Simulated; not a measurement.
**Response to strain in Al2Cu**

Base system: Al2Cu (space group I4/mcm, No. 140; a = 6.059 Å, c = 4.874 Å). Axes: x, y, z lie along a, b, c of the conventional cell.

Strains are applied to the cell and any free atomic positions relax; under biaxial strain the out-of-plane vector relaxes too.

Method: PBE, without spin-orbit coupling, earlier PAW set.

Notes on the quantities. pressure: mean of the normal stresses, compression positive; energy relative to the base: free energy F.

```csv
variant,pressure,volume per atom,energy relative to the base,space group
base,0.0 GPa,14.91 Å³,0 meV/atom,I4/mcm (No. 140)
"biaxial strain −0.88 %, plane normal [001], relaxed out of plane",1.1 GPa,14.77 Å³,+1.5 meV/atom,I4/mcm (No. 140)
"biaxial strain +0.91 %, plane normal [001], relaxed out of plane",-1.1 GPa,15.07 Å³,+1.5 meV/atom,I4/mcm (No. 140)
isotropic strain −1.86 %,6.4 GPa,14.10 Å³,+15 meV/atom,I4/mcm (No. 140)
isotropic strain +0.99 %,-2.8 GPa,15.36 Å³,+4.0 meV/atom,I4/mcm (No. 140)
uniaxial strain ε_xx = −3.76 %,…,14.35 Å³,…,Ibam (No. 72)
uniaxial strain ε_yy = +3.96 %,-3.5 GPa,15.50 Å³,+12 meV/atom,Ibam (No. 72)
tensor shear ε_xz = +3.27 %,…,14.90 Å³,+6.1 meV/atom,C2/c (No. 15)
tensor shear ε_xz = −1.42 %,0.0 GPa,14.91 Å³,+1.3 meV/atom,C2/c (No. 15)
```

Question: Complete the table.

Answer: 
- uniaxial strain ε_xx = −3.76 %, pressure: 4.2 GPa
- uniaxial strain ε_xx = −3.76 %, energy relative to the base: +11 meV/atom
- tensor shear ε_xz = +3.27 %, pressure: 0.2 GPa

A biaxial case was relaxed in a doubled cell and then solved in the primitive one. Without a gap, meshes like the base's 12×12×12 leave anisotropic stresses uncertain by several tenths of a GPa, and small strain energies with them. Whether these cells are dynamically stable was not tested. All final runs are without spin polarisation.
